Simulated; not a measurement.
**AgI, thickness series**

The reference is AgI in the wurtzite structure (space group P6_3mc, No. 186; a = 4.651 Å, c = 7.597 Å). Axes: x lies along a and z along c of the hexagonal cell.

Free-standing slabs (4 atom(s) a layer) normal to the y axis with 15 Å of vacuum; in-plane cell held at bulk.

All numbers come from r2SCAN (PAW, no spin-orbit coupling).

Notes on the quantities. layer's space group: with vacuum.

```tsv
case	layer's space group	thickness between the outermost nuclei	band gap
base	–	–	1.86 eV
1 layer	Pmn2_1 (No. 31)	1.95 Å	(withheld)
2 layers	Pmc2_1 (No. 26)	5.69 Å	2.23 eV
3 layers	Pmn2_1 (No. 31)	9.71 Å	2.11 eV
4 layers	Pmc2_1 (No. 26)	13.73 Å	2.04 eV
```

Problem. Some entries are withheld; estimate them.

Solution. 
- 1 layer, band gap: 2.49 eV

With I present, leaving out spin-orbit coupling can change the band edges. Whether these cells are dynamically stable was not tested.
